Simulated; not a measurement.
Take MgB₂ (space group P6/mmm, No. 191; a = 3.0640 Å, c = 3.4977 Å; relaxed with 0.1 eV smearing) as the base. Axes: x lies along a and z along c of the hexagonal cell.

Method: DFT with PBEsol, PAW potentials and a 420 eV plane-wave cutoff, no SOC.

Now apply this change: tensor shear ε_xz = +1.71 % (engineering shear γ = 0.0342); the atoms relax in the strained cell.

### Question
Predict the stress tensor and what it implies for the stiffness.

### Answer
Stress of the strained cell less that of the base (GPa, compression positive):
```
    0.1     0.0    -2.6
    0.0     0.0     0.0
   -2.6     0.0     0.3
```

Then −Δσ/γ with γ = 2ε = 0.0342 gives secant stiffness values (nonlinear terms included at this strain): C55 ≈ 77 GPa.

Stability against distortions was not tested. The final runs are not spin-polarised.
